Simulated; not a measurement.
Starting structure for the (113) surface of germanium, 1 pair of surface atoms bonded, Si on one of 4 atoms of the third shell, H on every dangling bond (bottom of the slab: built like the top, H on every dangling bond, free).

```yaml
crystal:
  lattice:
    - [8.14587, 0.00000, 0.00000]
    - [2.03647, 6.75420, 0.00000]
    - [0.00000, 0.00000, 30.00000]
  atoms:
    - { symbol: Ge, position: [0.09679, 0.00000, 0.31909] }
    - { symbol: Ge, position: [0.40321, 0.00000, 0.31909] }
    - { symbol: Ge, position: [0.40909, 0.36364, 0.33357] }
    - { symbol: Ge, position: [0.90909, 0.36364, 0.33357] }
    - { symbol: Ge, position: [0.13636, 0.45455, 0.37698] }
    - { symbol: Ge, position: [0.63636, 0.45455, 0.37698] }
    - { symbol: Ge, position: [0.54545, 0.81818, 0.39146] }
    - { symbol: Ge, position: [0.04545, 0.81818, 0.39146] }
    - { symbol: Ge, position: [0.27273, 0.90909, 0.43487] }
    - { symbol: Ge, position: [0.77273, 0.90909, 0.43487] }
    - { symbol: Ge, position: [0.68182, 0.27273, 0.44935] }
    - { symbol: Ge, position: [0.18182, 0.27273, 0.44935] }
    - { symbol: Ge, position: [0.40909, 0.36364, 0.49276] }
    - { symbol: Ge, position: [0.90909, 0.36364, 0.49276] }
    - { symbol: Ge, position: [0.81818, 0.72727, 0.50724] }
    - { symbol: Ge, position: [0.31818, 0.72727, 0.50724] }
    - { symbol: Ge, position: [0.54545, 0.81818, 0.55065] }
    - { symbol: Ge, position: [0.04545, 0.81818, 0.55065] }
    - { symbol: Si, position: [0.95455, 0.18182, 0.56513] }
    - { symbol: Ge, position: [0.45455, 0.18182, 0.56513] }
    - { symbol: Ge, position: [0.68182, 0.27273, 0.60854] }
    - { symbol: Ge, position: [0.18182, 0.27273, 0.60854] }
    - { symbol: Ge, position: [0.09091, 0.63636, 0.62302] }
    - { symbol: Ge, position: [0.59091, 0.63636, 0.62302] }
    - { symbol: Ge, position: [0.81818, 0.72727, 0.66643] }
    - { symbol: Ge, position: [0.31818, 0.72727, 0.66643] }
    - { symbol: Ge, position: [0.13048, 0.09091, 0.68091] }
    - { symbol: Ge, position: [0.82407, 0.09091, 0.68091] }
    - { symbol: H, position: [0.05757, 0.93942, 0.27077] }
    - { symbol: H, position: [0.47272, 0.93942, 0.27077] }
    - { symbol: H, position: [0.38048, 0.47809, 0.28802] }
    - { symbol: H, position: [0.88048, 0.47809, 0.28802] }
    - { symbol: H, position: [0.84679, 0.61282, 0.71198] }
    - { symbol: H, position: [0.34679, 0.61282, 0.71198] }
    - { symbol: H, position: [0.16971, 0.15149, 0.72923] }
    - { symbol: H, position: [0.75455, 0.15149, 0.72923] }
```

The numbers are results of PBE (plane waves to 420 eV, PAW), not measurements.

Set-up: 36 atoms, 13.8 Å thick at the start with caps and adatoms (thin: gaps and levels are the slab's own); mesh 4x4x1; 0.025 eV smearing; dipole correction on; 4 atoms held, the rest relaxed; no symmetry held; no spin, no spin-orbit, no U. Held atoms (counted from 1): 13, 14, 15, 16.

Question: Which atoms move most when this structure relaxes, how far, and what energy is gained?

Answer: the energy falls by 0.86 eV. In PBE it is, or lies within 0.01 eV a 1x1 cell of, the lowest of the 2 structures of its composition computed so far; larger cells were not tried. Moves over a fifth of the largest (Å, atoms counted from 1):

```csv
atom,Δx,Δy,Δz
H35,0.16,0.11,-0.36
H29,-0.14,-0.11,0.30
H36,-0.05,0.15,-0.30
H30,0.05,-0.12,0.24
Ge27,0.04,-0.10,-0.23
Ge28,0.00,-0.05,-0.20
Ge1,-0.04,0.09,0.17
Ge2,0.01,0.05,0.15
Ge22,-0.08,-0.07,-0.10
Ge23,-0.03,-0.11,-0.10
H33,0.08,0.09,-0.06
Ge5,0.02,0.11,0.06
Ge26,-0.08,-0.01,-0.11
H34,-0.09,0.03,-0.10
Ge25,0.08,0.06,-0.07
H31,-0.07,-0.09,0.04
Ge3,-0.08,-0.06,0.04
Si19,-0.02,0.01,-0.10
Ge21,0.10,0.04,-0.02
H32,0.08,-0.03,0.06
Ge4,0.08,-0.01,0.06
Ge6,-0.02,-0.08,-0.04
Ge7,-0.06,-0.06,-0.05
Ge8,0.05,0.08,0.03
```

Path of the relaxation:

| step | E − E_final (eV) | largest force component (eV/Å) |
|---|---|---|
| 1 | 0.858 | 0.770 |
| 2 | 0.114 | 0.417 |
| 3 | 0.011 | 0.103 |
| 4 | 0.000 | 0.025 |
| 5 | 0.000 | 0.025 |
